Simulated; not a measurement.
Results of G0W0@PBEsol+SOC (hard PAW, contour deformation, complete-basis limit, spin–orbit shift from PBEsol) for Na3SBr (model structure, started from the Li3OCl type, Pm-3m, No. 221, 5 atoms in the cell).

Run with largest k mesh 6×6×6 (not extrapolated in the mesh).

Cell (relaxed with PBEsol):

```
CELL_PARAMETERS angstrom
      5.19646     0.00000     0.00000
      0.00000     5.19646     0.00000
      0.00000     0.00000     5.19646
ATOMIC_POSITIONS crystal
  Na 0.00000 0.50000 0.50000
  Na 0.50000 0.00000 0.50000
  Na 0.50000 0.50000 0.00000
  Br 0.00000 0.00000 0.00000
  S  0.50000 0.50000 0.50000
```

Problem. Give the computed band gap.

Solution. 
- band gap: 4.44 eV

Note: spin–orbit coupling enters as the shift of the gap found with a semilocal functional; the relaxation could raise the start's symmetry but not lower it, so the cell can be a saddle point.

The computed numbers hold no vibrational or temperature effects.

Cost on a shared machine: about 100 core-minutes (a rough figure).

A model structure was made by putting elements into a prototype or built by hand; it is no filed structure, need not be a known phase, and can be a saddle point held by its symmetry.

The program is an electronic-structure code.
